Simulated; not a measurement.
Band-edge transport in semiconductors and insulators: AgBr (Fm-3m) under several functionals (unnamed code without spin-orbit coupling). The PBE cell:

```
AgBr
1.0
    0.00000     2.92084     2.92084
    2.92084     0.00000     2.92084
    2.92084     2.92084     0.00000
Ag Br
1 1
Cartesian
  0.00000   0.00000   0.00000
  2.92084   2.92084   2.92084
```

```tsv
Functional	cell relaxed with	volume (Å³/atom)	band gap	electron conductivity mass	hole conductivity mass	Seebeck coefficient, n-type 1e19 cm⁻³
PBE	PBE	24.92	0.69 eV	0.20 mₑ	0.70 mₑ	-115 μV/K
PBEsol	PBEsol	22.84	0.50 eV	0.188 mₑ	0.60 mₑ	-109 μV/K
```

For the band gap, PBE gives 0.69 eV and PBEsol 0.50 eV: PBE lies 38 % above.

The PBE and PBEsol rows stand on cells whose volumes differ by 9.1 %, so the difference holds the effect of the cell as well as that of the functional.

Masses are for dilute carriers at 300 K, harmonic means over directions unless an axis is named. Seebeck coefficients are for the stated density at 300 K, with one relaxation time for all states and whether or not that doping can be reached. Spin-orbit coupling is left out; it can split the valence-band top and so change the hole values.
